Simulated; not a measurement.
Worked example: self-consistent single point of Ni₃Al (Pm-3m, 4 atoms in the cell) in the unnamed code

Method: LDA (PW92), PAW files made with PBE (plane waves; the unnamed code).

Input as run:

Unnamed-code input:
```yaml
# Ni3Al
crystal:
  lattice:
    - [3.527160, 0.000000, 0.000000]
    - [0.000000, 3.527160, 0.000000]
    - [0.000000, 0.000000, 3.527160]
  atoms:
    - { symbol: Al, position_ang: [0.000000, 0.000000, 0.000000] }
    - { symbol: Ni, position_ang: [0.000000, 1.763580, 1.763580], spin: 0.5 }
    - { symbol: Ni, position_ang: [1.763580, 0.000000, 1.763580], spin: 0.5 }
    - { symbol: Ni, position_ang: [1.763580, 1.763580, 0.000000], spin: 0.5 }
basis:
  ecutwfc: 420.0
kpoints:
  mp_grid: { grid: [12, 12, 12] }
hamiltonian:
  xc: lda
  pseudopotentials: { paw: { folder: ./paw }, kind: paw }
magnetization:
  spin_polarized: true
scf:
  occupations: { method: cold, width: 0.2 }
output:
  forces: true
  eigenvalues: true
  stress: true
```

Log, with long lists cut:

```
Pseudopotentials: kind: paw
Pseudopotential: Al, paw, valence charge 3
Pseudopotential: Ni, paw, valence charge 18
Crystal: 4 atoms, lattice volume = 43.881 Å³
Basis set: ecut = 420 eV, 847 PW (Γ)
Bands: 36, of which v1, the nominal top of the filled ones, is band 29 counted from 1 (28 counted from 0)
Symmetry: 48 space group operations
Space group: Pm-3m (ITA 221), of the structure as read, at distance tolerance 3.5e-5 Å
Magnetic group: BNS 221.92 (UNI 1594), of the structure as read, at distance tolerance 3.5e-5 Å
k-points: 84 of 1728
PAW frozen core: Al, regenerated for the run's functional, and the local potential with it
PAW frozen core: Ni, regenerated for the run's functional, and the local potential with it
Initial density: superposition of atomic densities (chi_scale 0.1, normalization cell)
Starting moments: Σ|m| = 1.5 μB on 3 of 4 sites
Initial wavefunctions: pseudopotential atomic-orbital guess
Eigensolver: davidson
Functional: x = slater, c = lda
SCF iter   1: F=—  HF=-17832.663282 eV  |F-HF|=—  |Δ(HF+E_count)|=         —  Δρ=9.05e-2 (↑9.05e-2 ↓3.12e-2)  dr2=2.98e0  dr2_m=5.35e-1  M=0.495 μB ∫|m|=0.596 μB  β_m=0.30  ethr=3.10e-3  ⟨swp⟩=5.1  Hψ=21489  notcnv=0  defer=3
Mixer restart at iter 1: flushing history
all-band conjugate gradients solve this SCF's bands
preconditioner: auto → Kerker (q_TF=auto, 2.850 Å⁻¹)
spin=Collinear: Kerker preconditioning applied to the charge; magnetization (m = ρ↑ − ρ↓) channel mixes plain (no charge-response kernel on spin).
SCF iter   2: F=—  HF=-17831.851845 eV  |F-HF|=—  |Δ(HF+E_count)|=   8.11e-1  Δρ=2.86e-2 (↑1.87e-2 ↓2.86e-2)  dr2=2.63e-1  dr2_m=1.67e-1  M=0.611 μB ∫|m|=0.699 μB  β_m=0.32  ethr=3.10e-3  ⟨swp⟩=2.1  Hψ=10283  notcnv=0  defer=300
   [... lines left out ...]
SCF iter  35: F=-17834.860377 eV  HF=-17834.860400 eV  |F-HF|=2.30e-5  |Δ(HF+E_count)|=   1.29e-5  S|Δr|=    0.00e0  Δρ=3.39e-4 (↑3.39e-4 ↓2.24e-4)  dr2=2.55e-5  dr2_m=7.52e-6  M=0.562 μB ∫|m|=0.671 μB  β_m=0.76  ethr=1.00e-12  ⟨swp⟩=4.3  Hψ=20366  [...]
SCF iter  36: F=-17834.860390 eV  HF=-17834.860391 eV  |F-HF|=6.25e-7  |Δ(HF+E_count)|=   8.83e-6  S|Δr|=    0.00e0  Δρ=4.30e-5 (↑4.30e-5 ↓4.26e-5)  dr2=5.16e-7  dr2_m=1.60e-7  M=0.561 μB ∫|m|=0.666 μB  β_m=0.81  ethr=1.00e-12  ⟨swp⟩=4.0  Hψ=20269  [...]
SCF iter  37: F=-17834.860391 eV  HF=-17834.860391 eV  |F-HF|=2.62e-8  |Δ(HF+E_count)|=   2.36e-7  S|Δr|=    0.00e0  Δρ=1.22e-5 (↑9.03e-6 ↓1.22e-5)  dr2=2.51e-8  dr2_m=2.58e-8  M=0.562 μB ∫|m|=0.668 μB  β_m=0.90  ethr=1.00e-12  ⟨swp⟩=4.5  Hψ=24990  notcnv=0
SCF iter  38: F=-17834.860391 eV  HF=-17834.860391 eV  |F-HF|=7.25e-9  |Δ(HF+E_count)|=   9.69e-9  S|Δr|=    0.00e0  Δρ=2.99e-6 (↑2.99e-6 ↓2.45e-6)  dr2=7.11e-9  dr2_m=3.45e-11  M=0.563 μB ∫|m|=0.669 μB  ethr=1.00e-12  ⟨swp⟩=3.4  Hψ=17076  notcnv=0
SCF 1 converged in 38 iterations: F = -17834.860391 eV  dr2 = 7.11e-9
Stability not checked (fill_not_monotonic)
SCF converged after 38 iterations
Magnetization: 0.5632 μB (28.7816 up, 28.2184 down)
Absolute magnetization: 0.6687 μB (∫|ρ↑−ρ↓|, with the PAW one-centre terms)
Spin contamination: 0.0062 ħ² per cell (⟨S²⟩ above its minimum at these occupations)
Per-site moments (μB) at R_I (Å): [(-0.011102914194516415, 1.0288074861611012), (0.2036176547267999, 1.0288074861611012), (0.20361765472679969, 1.0288074861611012), (0.2036176547267998, 1.0288074861611012)]
Free energy (F): -17834.860391 eV
Harris-Foulkes:  -17834.860391 eV  (|F-HF|=7.25e-9)
Internal energy: -17834.883496 eV  (E = F + TS)
E sigma→0 (E₀):  -17834.868093 eV
Entropy (-TS):   0.023105 eV (5.776 meV/atom)
Fermi energy:    15.797655 eV
--- Per-component energies (eV) ---
  E_band       = -924.623741
  E_kinetic    = 1052.705072
  E_local      = -9800.923084  (includes V_loc(G=0)·N_el)
  E_nonlocal   = -327.238138
  E_hartree    = 5211.382944
  E_xc         = -377.532965
  E_vxc        = -470.688048  (∫ρ·V_xc dr)
  E_paw        = -5216.221935  (= ΣΔE_a)
  E_vpaw       = -1801.236808  (= ΣTr[D̂ρ^β])
  E_aug_tail   = 0.003041  (compensation charges beyond the density's cutoff)
  E_ewald      = -8378.416512
  E_core_change = 1.358080  (= ΣΔE_core)
  E_smearing   = 0.023105  (= −TS)
  E_closure    = 0.000000  (closes the sum)
  Σ components = -17834.860391   (vs F -17834.860391, Δ=0.00e0)
--- Forces (eV/Å), atoms counted from 1 ---
  atom   1  Al     0.00000000    -0.00000000    -0.00000000
   [... zero for the other atoms too ...]
  max |Σ_I F_I| component: 6.99e-28 eV/Å
--- Stress (GPa, compression-positive) ---
       -8.258385       0.000000       0.000000
        0.000000      -8.258385       0.000000
        0.000000      -0.000000      -8.258385
  P = ⅓ Tr σ = -8.2584 GPa (-82.584 kbar)
  The stress holds the Pulay correction. Without it, at fixed plane waves, as pw.x and ABINIT print it: P = -8.3224 GPa
--- Band table (eV; the first three rows and the last of 168) ---
  k-point 0 ↑: bands = ["-86.4689", "-86.4335", "-86.4335", "-47.3499", "-47.3499", "-47.3499", "-47.2748", "-47.2748", "-47.2748", "-47.1913", "-47.1913", "-47.1913", "5.6643", "11.3461", "12.0449", "12.0449", "12.4156", "12.4156", "12.4156", [...]
  k-point 1 ↑: bands = ["-86.4684", "-86.4341", "-86.4335", "-47.3485", "-47.3485", "-47.3476", "-47.2752", "-47.2752", "-47.2749", "-47.1938", "-47.1923", "-47.1923", "5.7510", "11.3743", "11.9944", "12.1007", "12.4306", "12.4306", "12.4365", [...]
  k-point 2 ↑: bands = ["-86.4668", "-86.4356", "-86.4335", "-47.3443", "-47.3443", "-47.3410", "-47.2764", "-47.2764", "-47.2752", "-47.2011", "-47.1953", "-47.1953", "6.0093", "11.4038", "11.8571", "12.2619", "12.4737", "12.4737", "12.4962", [...]
  k-point 83 ↓: bands = ["-86.1988", "-86.1988", "-86.1988", "-47.1271", "-47.1271", "-47.1271", "-47.1091", "-46.9974", "-46.9974", "-46.9974", "-46.9171", "-46.9171", "10.0942", "11.8630", "11.8630", "11.8630", "13.7432", "13.7432", "13.7432", [...]
```

The run converged in 38 iterations.

The starting cell has typed, rounded lattice constants, without a prior relaxation at this level. Its lattice was rescaled by a random factor within 2.5 % of one. The magnetic order is the one reached from the typed start; others were not searched systematically. With a pressure of about -8 GPa the cell is away from its equilibrium volume at this level. The unnamed code's pressure includes its estimate of the finite-basis (Pulay) stress.

Cost on one core of a shared machine: roughly 90 s.
